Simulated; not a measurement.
# Converging the plane-wave cutoff: Al₃Sc (P4mm, 4 atoms in the cell)

```yaml
crystal:
  lattice:
    - [4.08770, 0.00000, 0.00000]
    - [0.00000, 4.08770, 0.00000]
    - [0.00000, 0.00000, 4.08770]
  atoms:
    - { symbol: Sc, position: [0.00000, 0.00000, 0.01223] }
    - { symbol: Al, position: [0.00000, 0.50000, 0.50000] }
    - { symbol: Al, position: [0.50000, 0.00000, 0.50000] }
    - { symbol: Al, position: [0.50000, 0.50000, 0.00000] }
```

Level of theory: PBE, PAW files (plane waves).

Base settings: basis.ecutwfc = 420 eV; kpoints.mp_grid.grid = 8 8 8; hamiltonian.xc = pbe; hamiltonian.pseudopotentials = {kind: paw} (the program's default PAW files); scf.occupations.method = fermi_dirac; scf.occupations.width = 0.1 eV.

The second cell is the first with its lattice scaled by 0.98.

The mesh stays at the base's, so the ladder's end is converged at best in this setting alone.

The first pressure column holds the program's estimate of the finite-basis (Pulay) stress, which hides part of the cutoff error; the other is without it.

Only quantities that move along the ladder and can be compared are tabulated.

The count of work is k-points × plane waves × bands × iterations; it is no time. 

The starting cell has typed, rounded lattice constants, without a prior relaxation at this level. Its lattice was rescaled by up to half a per cent. One atom was moved a little off its site on purpose.

| basis.ecutwfc | free energy less the last step's (meV/atom) | energy of the compressed cell less the first (meV/atom) | pressure (GPa) | pressure without the Pulay estimate (GPa) | largest difference of a force vector from the last step's (eV/Å) | count of work / last |
|---|---|---|---|---|---|---|
| 145 eV | 2809.67 | 39.86 | 7.92 | -73.28 | 0.158 | 0.067 |
| 170 eV | 1284.63 | 46.39 | 2.97 | -38.12 | 0.017 | 0.089 |
| 190 eV | 715.14 | 36.05 | 2.11 | -22.19 | 0.086 | 0.088 |
| 210 eV | 394.31 | 38.97 | 3.79 | -12.53 | 0.065 | 0.093 |
| 230 eV | 201.39 | 44.11 | 3.58 | -6.57 | 0.013 | 0.10 |
| 250 eV | 99.76 | 33.75 | 2.55 | -3.12 | 0.035 | 0.13 |
| 295 eV | 20.89 | 27.85 | 1.40 | 0.12 | 0.005 | 0.15 |
| 335 eV | 6.34 | 26.58 | 1.28 | 0.88 | 0.001 | 0.19 |
| 380 eV | 1.49 | 26.85 | 1.31 | 1.19 | 0.000 | 0.24 |
| 420 eV | 0.41 | 26.88 | 1.31 | 1.29 | 0.000 | 0.27 |
| 460 eV | 0.19 | 26.86 | 1.31 | 1.31 | 0.000 | 0.31 |
| 505 eV | 0.15 | 26.85 | 1.31 | 1.31 | 0.000 | 0.36 |
| 565 eV | 0.12 | 26.85 | 1.31 | 1.31 | 0.000 | 0.43 |
| 630 eV | 0.10 | 26.85 | 1.31 | 1.31 | 0.000 | 0.50 |
| 735 eV | 0.06 | 26.84 | 1.31 | 1.31 | 0.000 | 0.62 |
| 840 eV | 0.03 | 26.84 | 1.31 | 1.31 | 0.000 | 0.77 |
| 1010 eV | 0.00 | 26.84 | 1.31 | 1.31 | 0.000 | 1.0 |

Coarsest basis.ecutwfc that holds the free energy within 2 meV/atom of the last step, with all finer ones: 380 eV, at 0.24 of the last step's count of work; the step before is off by 6.3 meV/atom.

Coarsest basis.ecutwfc that holds the pressure without the Pulay estimate within 0.1 GPa of the last step, with all finer ones: 420 eV, at 0.27 of the last step's count of work; the step before is off by 0.11 GPa.

Coarsest basis.ecutwfc that holds the energy of the compressed cell less the first within 0.2 meV/atom of the last step, with all finer ones: 380 eV, at 0.24 of the last step's count of work; the step before is off by 0.26 meV/atom.

The energy difference between the two cells stays within 1 meV/atom of the last step's from 335 eV on, the total only from 420 eV on: much of the error is common to both cells and cancels.

At the lowest cutoff the pressure without the Pulay estimate lies 74.6 GPa under the last step's, the usual sign of Pulay stress in an incomplete plane-wave basis.

Keys are those of the program.
